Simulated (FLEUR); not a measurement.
A self-consistent single point of Li₂O (Fm-3m, 3 atoms in the cell) with FLEUR.

Method of the run: PBEsol, all-electron FLAPW (FLEUR), scalar-relativistic valence run with FLEUR.

```
Li2O
1.0
    0.00000     2.28078     2.28078
    2.28078     0.00000     2.28078
    2.28078     2.28078     0.00000
Li O
2 1
Direct
  0.75000   0.75000   0.75000
  0.25000   0.25000   0.25000
  0.00000   0.00000   0.00000
```

Reference input (self-consistent single point, DFT, PBE, all-electron FLAPW (FLEUR), scalar-relativistic valence): Kmax = 4.6 1/bohr; GmaxXC = 13.8 1/bohr; xcFunctional = pbe; jspins = 1; l_soc = F; mode = hist; fermiSmearingEnergy = 0.00073499 Htr; mesh (inpgen div1-3) = 6 6 6; inpgen gamma flag = true; Gmax = 13.8 1/bohr; numbands = 0; maxIterBroyd = 40. This run's input differs from it in these lines:

```diff
@@ -15,2 +15,3 @@
 &comp jspins=1 /
+&exco xctyp='PBEs' /
 &kpt div1=6 div2=6 div3=6 gamma=t /
@@ -27,3 +28,3 @@
       <coreElectrons ctail="T" frcor="F" kcrel="0" coretail_lmax="0"/>
-      <xcFunctional name="pbe" relativisticCorrections="F"/>
+      <xcFunctional name="PBEs" relativisticCorrections="F"/>
       <magnetism jspins="1"/>
```

Output (repeated stretches shortened):

```
 Iteration:     1   Distance:      21.83966123 me/bohr^3
 Iteration:     2   Distance:      18.41277038 me/bohr^3
 Iteration:     3   Distance:       6.53494134 me/bohr^3
 Iteration:     4   Distance:       5.82511353 me/bohr^3
 Iteration:     5   Distance:       0.62984491 me/bohr^3
   [... 6 lines left out ...]
 Iteration:    12   Distance:       0.00033257 me/bohr^3
 Iteration:    13   Distance:       0.00001296 me/bohr^3
 Iteration:    14   Distance:       0.00002043 me/bohr^3
 Iteration:    15   Distance:       0.00000087 me/bohr^3
 Run finished successfully
 Stop message:
   Structural relaxation: Done

[file out, last iteration]
             iter=     16
[...]
          total density-effective poten   -1.3338479477E+02
          total charge density-energy d   -1.2039744929E+01
 Updated energy parameters for spin:           1
[...]
 fermi energy and band-weighting factors:

[...]
FERMIE:
          first approx. to ef    (T=0)  :   0.056227 htr   (energy of the highest occ. eigenvalue)
          number of occ. states  (T=0)  :         64
          first approx. to seigv (T=0)  :  -0.949189 htr
          sum of weights of occ. states :   4.000000
          sum of semicore charge        :   0.000000 e
FERHIS:  Fermi-Energy by histogram:
          bandgap                     :   0.181044 htr
   [... lines left out ...]
          charge neutrality (T=0)     :   0.000000    (zero if the highest occ. eigenvalue is "entirely" occupied)
 Direct bandgap for spin            1 :   0.20204001240520164       Htr
 ---->    free energy=                       -90.0644828589 htr
   [... lines left out ...]
      extrapolation for T->0
 ---->    total electron energy=             -90.0644828589 htr
 ***** TOTAL FORCES ON ATOMS *****
 TOTAL FORCE FOR ATOM TYPE=  1  X= -2.155   Y= -2.155   Z= -2.155
                       FX_TOT= 0.000000 FY_TOT= 0.000000 FZ_TOT= 0.000000
 TOTAL FORCE FOR ATOM TYPE=  2  X=  0.000   Y=  0.000   Z=  0.000
                       FX_TOT= 0.000000 FY_TOT= 0.000000 FZ_TOT= 0.000000
 Structural relaxation: Done
```

The run converged in 15 iterations. FLEUR gives forces in its relaxation mode, with a further iteration, so its stop message speaks of a relaxation. Against the reference run the gap on the mesh goes from 5.088 to 4.926 eV.

The starting cell comes from a database of computed structures (which also holds hypothetical and non-ambient phases and stackings), without a prior relaxation at this level. Its lattice was rescaled by a random factor within 2.5 % of one. Values depend on the basis (sphere radii, cutoffs, local orbitals), which need not be converged.
